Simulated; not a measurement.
## HgSe: tensor shear ε_xy = +0.57 %

Start from HgSe in the zinc blende structure (space group F-43m, No. 216; a = 6.0630 Å). Axes: x, y, z lie along the cube axes.

The change: a pure shear with ε_xy = ε_yx = 0.0057; the atoms relax in the strained cell.

Computed with LDA, PAW, 420 eV (spin-orbit coupling left out). Settings: 9×9×9 k-points, 0.05 eV Fermi–Dirac smearing.

The space group becomes Imm2 (No. 44) (base: F-43m (No. 216)) and the energy stays essentially unchanged. The pressure (mean of the normal stresses, compression positive) stays 0.0 GPa and the band gap stays zero. The valley order (the lowest conduction-band minima on the path, energy above the VBM, named in the base's zone) comes out as Γ 0.02 eV; L along [1-11] 0.91 eV; L along [11-1] 1.00 eV and the stress (xx, yy, zz, yz, xz, xy; compression positive) comes out as (0.0, 0.0, 0.0, 0.0, 0.0, -0.3) GPa (rough).

Final structure:

```xyz
2
Lattice="0.0173 3.0315 3.0315 3.0315 0.0173 3.0315 3.0488 3.0488 0.0000" Properties=species:S:1:pos:R:3 pbc="T T T"
Hg     0.0000     0.0000     0.0086
Se     1.5244     1.5244     1.5071
```

Cost of the whole job for the changed cell (relaxation, final SCF and bands): very roughly 70 core-seconds.

Without a gap, meshes like the base's 9×9×9 leave anisotropic stresses uncertain by several tenths of a GPa, and small strain energies with them. Spin-orbit coupling, missing from the scalar runs, can matter with Hg. No phonon test of stability was made. All final runs are without spin polarisation. Gaps under 0.05 eV, about the width of the smearing, are given as zero. The zero gap of unstrained HgSe is no mere error of the functional: the material is a semimetal with inverted bands, whose edges touch at Γ by cubic symmetry.
